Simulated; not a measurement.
Given:

```
CELL_PARAMETERS angstrom
     -3.34931     3.25176     5.90702
      3.34931    -3.25176     5.90702
      3.34931     3.25176    -5.90702
ATOMIC_POSITIONS crystal
  Ta 0.01464 0.18526 0.49967
  Ta 0.98536 0.81474 0.50033
  Ta 0.18559 0.68526 0.17062
  Ta 0.81441 0.31474 0.82938
  Ta 0.68559 0.51497 0.50033
  Ta 0.31441 0.48503 0.49967
  Ta 0.51464 0.01497 0.82938
  Ta 0.48536 0.98503 0.17062
  Ta 0.50000 0.50000 0.00000
  Ta 0.00000 0.00000 0.00000
  Si 0.13011 0.63051 0.76062
  Si 0.86989 0.36949 0.23938
  Si 0.63011 0.86949 0.49961
  Si 0.36989 0.13051 0.50039
  Si 0.75000 0.75000 0.00000
  Si 0.25000 0.25000 0.00000
```

No spin polarisation.

Computed with PBEsol (plane waves to 420 eV, PAW, no spin-orbit coupling). k-mesh 8×8×8 (Γ-centred); smearing 0.05 eV (Fermi–Dirac).

Problem. Predict the band gap, pressure and space group.

Solution. The band gap is zero and the pressure (mean of the normal stresses, compression positive) is -6.3 GPa. The space group is Ibam (No. 72).

The cells carry an imposed strain or load. Whether these cells are dynamically stable was not tested. All final runs are without spin polarisation. The cell was made from Ta5Si3 (space group I4/mcm, No. 140) by this change: uniaxial strain ε_xx = +3.00 %.

The program is a code for electronic structure.
